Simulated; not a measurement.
Surface dipole of Cl on the unreconstructed (0001) surface of hexagonal WC (top plane W) against coverage, at the site 'over C at depth 1.4 Å', the lowest in the largest cell among the sites where it stayed whole and in place in three cells or more (slabs this thin don't tell apart sites within some 0.05 eV). Each cell holds one Cl; the change of the work function counts from the clean slab in the same cell, the adsorption energy from ½ Cl2(g) (no zero-point or thermal terms).

These are PBE (plane waves to 420 eV, PAW) values and carry that method's errors.

Slabs of 7 planes (8.4 Å), the lower half held, dipole-corrected, Fermi-Dirac smearing 0.1 eV, no spin-orbit coupling.

```json
[
 {"area an adsorbate A (Å²)": "29.6", "k-mesh": "6x6", "Δφ (eV)": "-0.88", "E_ads (eV)": "-2.83", "height (Å)": "1.80", "moment of the cell (μB)": "no spin"},
 {"area an adsorbate A (Å²)": "14.8", "k-mesh": "6x12", "Δφ (eV)": "-1.41", "E_ads (eV)": "-2.38", "height (Å)": "1.81", "moment of the cell (μB)": "no spin"},
 {"area an adsorbate A (Å²)": "7.4", "k-mesh": "12x12", "Δφ (eV)": "-1.22", "E_ads (eV)": "-1.48", "height (Å)": "1.90", "moment of the cell (μB)": "no spin"}
]
```

Problem. Work out the dipole that each adsorbate adds along the outward normal, from the Helmholtz relation, and say how it changes with coverage.

Solution. A sheet of dipoles p at n = 1/A per area shifts the vacuum level, Δφ = −e n p/ε₀, so p = −ε₀ A Δφ/e with ε₀ = 0.005526 e/(V·Å) and 1 e·Å = 4.803 D. A = 29.6 Å²: p = 0.144 e·Å = 0.69 D. A = 14.8 Å²: p = 0.115 e·Å = 0.55 D. A = 7.4 Å²: p = 0.050 e·Å = 0.24 D. The dipole points out of the surface at the lowest coverage (positive end outward, lowering the work function) and keeps 35 % of that size in the densest layer.

Topping's model of dipoles that weaken each other is not fitted: it wants three cells n × n with a clear dipole that keeps its sign and shrinks with coverage.

Binding. From the thinnest to the densest layer E_ads moves by 1.35 eV: binding is weaker in the densest layer. The slabs are thin and the meshes differ from cell to cell, which leaves some hundredths of an eV open.
